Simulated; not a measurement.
**How the band gap of CdS (Fm-3m, No. 225, 4 atoms in the cell; start mp-1181862; high-pressure phase) moves with the method**

No measured value is used here.

```csv
level (code),value (eV),cell (Å³/atom)
LDA,0.00,19.65
PBEsol+SOC,0.12 (indirect),19.65
r²SCAN+SOC,0.74 (indirect),19.65
r²SCAN+rVV10,0.73 (indirect),19.99
dielectric-dependent PBEsol hybrid,0.80,19.65
HSE06+SOC,1.23 (indirect),19.65
r²SCAN0,2.25,19.65
```

Computed values are for a static lattice. Spin–orbit coupling is included only where a level's name says +SOC; with heavier elements it mostly lowers gaps and can invert bands. A gap of zero means that the bands touch or overlap; how far they overlap is not shown. A gap without the mark "indirect" need not be direct. Values are at the PBEsol cell; r²SCAN+rVV10 at the level's own relaxed cell. Cutoffs and k meshes differ between the levels. The program's density-functional and Hartree–Fock values are scalar-relativistic unless marked +SOC, with PAW data made under PBE.

A start named mp-… is a Materials Project structure, which need not be a measured phase.

The program is a first-principles code.
